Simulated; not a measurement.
Input:

```xyz
6
Lattice="4.6025 0.0156 -0.0228 0.0156 4.5649 -0.0132 -0.0145 -0.0084 2.9819" Properties=species:S:1:pos:R:3 pbc="T T T"
Ti     0.0000     0.0000     0.0000
Ti     2.3018     2.2860     1.4730
O      1.4143     1.3853    -0.0174
O      3.7073     0.9096     1.4684
O      0.8962     3.6624     1.4775
O      3.2038     3.1952    -0.0186
```

No spin polarisation.

The values are results of plane-wave PAW DFT at the PBE level (unnamed code 420 eV), scalar-relativistic without spin-orbit coupling, not measurements. Settings: 7×7×11 k-points, 0.05 eV Fermi–Dirac smearing.

Task: What valence-band top at Γ (three highest levels, from the VBM) does the calculation give?

Result: 0.00, -0.43, -0.47 eV.

Task: Estimate the stress (xx, yy, zz, yz, xz, xy; compression positive).

Result: (4.63, 5.28, 1.17, 0.69, 1.19, -1.53) GPa.

Task: What space group does the calculation give?

Result: P-1 (No. 2).

The levels and masses belong to the bands next to the band gap. The cells carry an imposed strain or load. Stability against distortions was not tested. The final runs are not spin-polarised. The cell was made from TiO2 in the rutile structure (space group P4_2/mnm, No. 136) by this change: strain tensor (xx, yy, zz, yz, xz, xy) = (−0.88, −1.69, +0.61, −0.29, −0.49, +0.34) %.
